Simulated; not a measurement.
The reference is SnO2 in the rutile structure (space group P4_2/mnm, No. 136; a = 4.760 Å, c = 3.201 Å).

Modification: a hydrostatic pressure of 30 GPa.

The values are results of r2SCAN, spin-orbit coupling left out, not measurements.

Base, band edges from the VBM (valence, conduction): A -0.85, 5.51; M -0.92, 5.43; R -0.68, 7.13; X -0.62, 4.99; Z -1.26, 6.86; Γ 0.00, 1.77 eV.

### Question
Give the band edges at the high-symmetry points of the new zone, measured from its valence-band maximum.

### Answer
```tsv
point	valence edge (eV)	conduction edge (eV)
Γ	0.00	3.12
X	-0.64	6.30
M	-0.98	6.77
Z	-1.41	8.30
R	-0.47	8.65
A	-0.94	6.79
```

The gap is 3.12 eV, direct at Γ.

Load acts through the strain it causes; cell and atoms are relaxed under it, with the rutile symmetry kept. No phonon test of stability was made. No other phases were tried under pressure; real SnO2 leaves rutile for CaCl2-type and pyrite-type phases below this pressure, so these edges are those of a hypothetical compressed rutile cell.
